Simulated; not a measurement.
# Defect calculation: Rh vacancy + Ir on the Rh site (V_Rh+Ir_Rh) in fcc Rh

The numbers are results of PBE, PAW (plane waves to 420 eV), not measurements. Set-up: 32-site cell; 6×6×6 shifted k-points; start: the Rh site; Rh 2.71 Å away; no spin–orbit coupling; finite-size errors of tenths of an eV; the relaxation kept the symmetry of the starting site; relaxed from one start, so a lower configuration may exist.

Neighbours after relaxation, in Å: of the emptied site: Rh 2.68, Rh 2.68, Rh 2.68, Rh 2.68, Rh 2.69, Rh 2.69, Rh 2.69, Rh 2.69 (the shell may go on); of the Ir atom: Rh 2.69, Rh 2.69, Rh 2.69, Rh 2.69, Rh 2.70, Rh 2.70, Rh 2.70, Rh 2.71 (the shell may go on).

Formation energies E_f are those of the neutral cell. Chemical conditions: host crystal and elements as references (Δμ(Rh) = 0.00 eV, Δμ(Ir) = 0.00 eV; Ir taken from its element, since no compound that bounds it was computed at this level; only phases computed here count, gases as isolated molecules at 0 K). Reference phases: Ir: fcc Ir, Rh: fcc Rh.

```csv
charge,moment (μB),point group,largest move off a lattice site (Å),"E_f, host crystal and elements as references (eV)"
0,not spin-polarised,C2v,0.03,1.70
```

Point groups are those of the whole cell at tolerances of 0.03 and 0.1 Å ("near" where only the looser one holds); none is given for unsettled states.

All states together cost around 40 core-minutes (rough).
